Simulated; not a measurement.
The parent structure is WSe2 (space group P6_3/mmc, No. 194; layered, stacked along the Cartesian z axis).

```yaml
crystal:
  lattice:
    - [3.27904, 0.00000, 0.00000]
    - [-1.63952, 2.83973, 0.00000]
    - [0.00000, 0.00000, 12.78623]
  atoms:
    - { symbol: W, position: [0.66667, 0.33333, 0.75000] }
    - { symbol: W, position: [0.33333, 0.66667, 0.25000] }
    - { symbol: Se, position: [0.66667, 0.33333, 0.38172] }
    - { symbol: Se, position: [0.33333, 0.66667, 0.88172] }
    - { symbol: Se, position: [0.33333, 0.66667, 0.61828] }
    - { symbol: Se, position: [0.66667, 0.33333, 0.11828] }
```

Cartesian axes are those of the cell as printed.

All numbers come from Kohn–Sham DFT with the PBE-D3(BJ) functional, run with PAW and 420 eV plane waves, scalar-relativistic without spin-orbit coupling.

Base values:

Hole mass: 1.3 mₑ along c, 0.70 mₑ across (at Γ)
Pressure: 0.00 GPa
Band gap: 0.87 eV

Perturbation: tensor shear ε_xz = +1.33 % (engineering shear γ = 0.0266), atoms relaxed at fixed cell.

Task: How does this affect the hole mass, energy relative to the base, pressure, band gap and largest internal atomic displacement?

Result: The hole mass becomes 1.3 mₑ along z, 0.70 mₑ across (at Γ) (base: 1.3 mₑ along c, 0.70 mₑ across (at Γ)); the energy rises by 1.0 meV/atom; the pressure (mean of the normal stresses, compression positive) goes from zero to 0.06 GPa; the band gap rises by 0.02 eV (0.87 eV → 0.89 eV); the largest internal atomic displacement is 0.043 Å.

Spin-orbit coupling, missing from the scalar runs, can matter with W. The cells carry an imposed strain or load. Effective masses come from finite differences of ±0.01 Å⁻¹. No phonon test of stability was made.
